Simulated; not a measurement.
Base system: ZrO2 (space group P4_2/nmc, No. 137; a = 3.584 Å, c = 5.179 Å).

One thing is altered: a hydrostatic pressure of 22.5 GPa.

Levels (PAW, earlier PAW set): PBEsol (420 eV, spin-orbit coupling left out); r2SCAN (500 eV, no SOC); HSE06 (420 eV, without spin-orbit coupling); PBEsol+SOC (420 eV, noncollinear with spin-orbit coupling).

One geometry, relaxed with PBEsol, under each level:

```csv
level,band gap,lowest conduction level above the VBM at special points,electron mass,pressure
PBEsol,3.86 eV,Γ 3.86 eV; X 4.36 eV; Z 4.58 eV; R 4.58 eV,"1.9 mₑ along c, 0.52 mₑ across (at Γ)",225.0 kbar
r2SCAN,[?],[?],–,[?]
HSE06,5.61 eV,Γ 5.61 eV; X 6.10 eV; Z 6.38 eV,–,–
PBEsol+SOC,3.86 eV,Γ 3.86 eV; X 4.37 eV; Z 4.58 eV; R 4.58 eV,"1.9 mₑ along c, 0.52 mₑ across (at Γ)",224.8 kbar
```

Give the withheld r2SCAN results.


- r2SCAN, band gap: 4.49 eV
- r2SCAN, lowest conduction level above the VBM at special points: Γ 4.49 eV; X 4.94 eV; Z 5.19 eV; R 5.17 eV
- r2SCAN, pressure: 278.2 kbar

Single points use the geometry relaxed with PBEsol. Their cutoffs differ, which shifts pressures a little. HSE06 gaps are upper bounds (no full band path). The spin-orbit shifts are approximate. Load acts through the strain it causes; cell and atoms are relaxed under it. Effective masses come from finite differences of ±0.01 Å⁻¹. No phonon test of stability was made. No other phases were tried under pressure. This is not the structure that ZrO2 has at room temperature and ambient pressure.
